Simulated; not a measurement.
Consider ScCuO2 (space group P6_3/mmc, No. 194; a = 3.203 Å, c = 11.284 Å). Axes: x lies along a and z along c of the hexagonal cell.

Computed with plane-wave PAW DFT at the PBEsol level (unnamed code 420 eV), scalar-relativistic without spin-orbit coupling.

Now apply this change: the cell is scaled by 0.9925 in all directions, atoms relaxed at fixed cell.

### Question
Predict the stress tensor and what it implies for the stiffness.

### Answer
Stress of the strained cell less that of the base (GPa, compression positive):
```
   3.16    0.00    0.00
   0.00    3.16    0.00
   0.00    0.00    4.83
```

Then B = −ΔP/(ΔV/V₀) with ΔV/V₀ = -0.0223 gives secant stiffness values (nonlinear terms included at this strain): B (at held cell shape, above the free-shape value) ≈ 166 GPa.

No phonon test of stability was made. No Hubbard U is applied. The final runs are not spin-polarised.
